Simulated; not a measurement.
Cost and result by functional for the adsorption energy of H on the unreconstructed (110) surface of CoAl (top plane Al + Co), one in a 2x2 cell, started at the site 'bridge Co-Co (span 2.9 Å)' and held over it by symmetry, against half an H2 molecule, in the program (plane waves, PAW). Single points on the PBE structure, on one kind of machine; costs are rough ratios of the slab run's core time (references not counted) to the cheapest single point. r2SCAN's cost holds its higher cutoff (500 against 420 eV). The yardstick is r2SCAN, the highest level run here, not a measurement. No spin polarisation.

```
functional                     relative cost  adsorption energy (eV)  less r2SCAN (eV)
-----------------------------  -------------  ----------------------  ----------------
RPBE                                       1                   -0.57              0.20
r2SCAN                                     2                   -0.77              0.00
PBE (the relaxed run's value)              –                   -0.73              0.04
```

RPBE binds H more weakly than r2SCAN by 0.20 eV, PBE by 0.04 eV. Closeness to the yardstick is no proof of accuracy.

The program is a first-principles code.
